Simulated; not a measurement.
**A computed series for Mg2Sn: element substitutions**

Start from Mg2Sn (space group Fm-3m, No. 225; a = 6.746 Å).

Each row replaces one element on all its sites; cell and atoms are relaxed.

Calculations: unnamed code, PBEsol, PAW, cutoff 420 eV, spin-orbit coupling left out.

| change | band gap | density | shortest interatomic distance |
|---|---|---|---|
| base | zero | 3.62 g/cm³ | 2.921 Å |
| Sn → Ge | 0.08 eV | 3.12 g/cm³ | 2.756 Å |
| Mg → V | zero | 6.52 g/cm³ | 2.633 Å |
| Sn → Cd | zero | 3.60 g/cm³ | 2.889 Å |

No phonon test of stability was made. As relaxed here, V2Sn and Mg2Cd are hypothetical phases, not in the database extracts checked. Starting moments died away, wholly or in part, for Mg → V; another magnetic solution may exist. The final runs are not spin-polarised. The zero or small gap of Mg2Ge can change with the level of theory.
